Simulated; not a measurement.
**Response to strain in BeTe**

Start from BeTe in the zinc blende structure (space group F-43m, No. 216; a = 5.657 Å). Axes: x, y, z lie along the cube axes.

Strains are applied to the cell and any free atomic positions relax; under biaxial strain the out-of-plane vector relaxes too.

The values are results of r2SCAN/PAW, spin-orbit coupling left out, not measurements.

Candidates:
(a) biaxial strain +0.83 %, plane normal [111], relaxed out of plane
(b) biaxial strain +1.25 %, plane normal [111], relaxed out of plane
(c) biaxial strain +0.42 %, plane normal [111], relaxed out of plane
(d) biaxial strain +2.08 %, plane normal [111], relaxed out of plane
(e) biaxial strain +1.67 %, plane normal [111], relaxed out of plane

**Question.** Order them by out-of-plane strain, highest first.

**Answer.** (c) biaxial strain +0.42 %, plane normal [111], relaxed out of plane (-0.15 %), (a) biaxial strain +0.83 %, plane normal [111], relaxed out of plane (-0.30 %), (b) biaxial strain +1.25 %, plane normal [111], relaxed out of plane (-0.46 %), (e) biaxial strain +1.67 %, plane normal [111], relaxed out of plane (-0.61 %), (d) biaxial strain +2.08 %, plane normal [111], relaxed out of plane (-0.76 %)

No phonon test of stability was made.
